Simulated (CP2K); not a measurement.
Input and output of a relaxation of the atoms for CsI (P4mm, 2 atoms in the cell) (CP2K).

Level of theory: PBEsol, GPW, DZVP-MOLOPT-SR-GTH basis, GTH-PBE potentials (GTH_POTENTIALS) run with CP2K.

The change in words: one atom moved by 0.15 angstrom; EXTRAPOLATION: default → USE_GUESS; MAX_FORCE: default → 0.0019; RMS_FORCE: default → 0.0013. Reference geometry:
```yaml
crystal:
  lattice:
    - [4.55629, 0.00000, 0.00000]
    - [0.00000, 4.55629, 0.00000]
    - [0.00000, 0.00000, 4.55629]
  atoms:
    - { symbol: Cs, position: [0.00000, 0.00000, 0.00000] }
    - { symbol: I, position: [0.50000, 0.50000, 0.50000] }
```

Reference input (self-consistent single point, DFT PBEsol, GPW, DZVP-MOLOPT-SR-GTH basis, GTH-PBE potentials (GTH_POTENTIALS)): CUTOFF = 500 Ry; REL_CUTOFF = 40 Ry; SMEAR/METHOD = FERMI_DIRAC; ELECTRONIC_TEMPERATURE = 116.05 K; KPOINTS/SCHEME = MONKHORST-PACK 4 4 4; GAMMA_CENTERED = T; XC_FUNCTIONAL = PBE:PBESOL; Cs/BASIS_SET = DZVP-MOLOPT-SR-GTH; Cs/POTENTIAL = GTH-PBE-q9; I/BASIS_SET = DZVP-MOLOPT-SR-GTH; I/POTENTIAL = GTH-PBE-q7; METHOD = GPW. This run's input differs from it in these lines:

```diff
@@ -2,3 +2,3 @@
   PROJECT bulk
-  RUN_TYPE ENERGY_FORCE
+  RUN_TYPE GEO_OPT
   PRINT_LEVEL MEDIUM
@@ -14,2 +14,3 @@
       EPS_DEFAULT 1E-10
+      EXTRAPOLATION USE_GUESS
     &END QS
@@ -73,3 +74,3 @@
     &COORD
-      Cs       0.00000000     0.00000000     0.00000000
+      Cs       0.00000000     0.00000000     0.15000218
       I        2.27814500     2.27814500     2.27814500
@@ -92,2 +93,18 @@
 &END FORCE_EVAL
+&MOTION
+  &GEO_OPT
+    OPTIMIZER BFGS
+    MAX_ITER 60
+    MAX_FORCE 0.0019
+    RMS_FORCE 0.0013
+  &END GEO_OPT
+  &PRINT
+    &CELL ON
+    &END CELL
+    &RESTART OFF
+    &END RESTART
+    &RESTART_HISTORY OFF
+    &END RESTART_HISTORY
+  &END PRINT
+&END MOTION
```

Output, abridged:

```
 SCF WAVEFUNCTION OPTIMIZATION

  Step     Update method      Time    Convergence         Total energy    Change
     1 NoMix/Diag. 0.40E+00      -     2.05357737       -31.7046904038 -3.17E+01
     2 Broy./Diag. 0.40E+00      -     0.01844629       -31.6321589149  7.25E-02
     3 Broy./Diag. 0.40E+00      -     0.10391425       -31.5851149225  4.70E-02
     4 Broy./Diag. 0.40E+00      -     0.01247389       -31.6552412602 -7.01E-02
     5 Broy./Diag. 0.40E+00      -     0.00418952       -31.6684297649 -1.32E-02
     6 Broy./Diag. 0.40E+00      -     0.01022933       -31.6539260664  1.45E-02
   [... 9 lines left out ...]
    16 Broy./Diag. 0.40E+00      -     0.00000112       -31.6391643830 -3.17E-06
    17 Broy./Diag. 0.40E+00      -     0.00000024       -31.6391657283 -1.35E-06
    18 Broy./Diag. 0.40E+00      -     0.00000013       -31.6391662235 -4.95E-07
    19 Broy./Diag. 0.40E+00      -     0.00000007       -31.6391664719 -2.48E-07
  *** SCF run converged in    19 steps ***

  Overlap energy of the core charge distribution:               0.00000000000000
  Self energy of the core charge distribution:                -66.99751304629606
  Core Hamiltonian energy:                                     13.15688257884784
  Hartree energy:                                              27.61632358470562
  Exchange-correlation energy:                                 -5.41485958914285
  Electronic entropic energy:                                  -0.00000000000000
  Fermi energy:                                                 0.14484732464680

  Total energy:                                               -31.63916647188545
  Total energy (extrapolated to T->0):                        -31.63916647188545

                     Mulliken Population Analysis

   [... lines left out ...]
  Fermi energy:                                                 0.14480538494143
  Total energy:                                               -31.63926293275372
  Fermi energy:                                                 0.14470524387612
  Total energy:                                               -31.63949077080412
  Fermi energy:                                                 0.14470524273858
  Total energy:                                               -31.63949077093428
 ***                    GEOMETRY OPTIMIZATION COMPLETED                      ***
  Fermi energy:                                                 0.14470524273858
  Total energy:                                               -31.63949077093428
   [... lines left out ...]
                     Mulliken Population Analysis

 #  Atom  Element  Kind  Atomic population                           Net charge
       1     Cs       1          8.356156                              0.643844
       2     I        2          7.643844                             -0.643844
 # Total charge                             16.000000                  0.000000

 ENERGY| Total FORCE_EVAL ( QS ) energy [hartree]            -31.639490770934277
```

The run converged. 

Summary of the result:
Free energy E − TS: -860.9544 eV
Top of the valence band (on the code's own zero): 2.02 eV
Gap on the k-point mesh: 3.67 eV
Pressure: -0.09 GPa
Relaxation steps: 5

The starting cell has typed, rounded lattice constants, without a prior relaxation at this level. Its lattice was rescaled by up to half a per cent. For this run, on top of that: one atom moved by 0.15 angstrom. Spin-orbit coupling is off. Values carry the incompleteness of an atom-centred basis. The potentials were made for another functional than the one used.

Cost on one core of a shared machine: roughly 70 s.
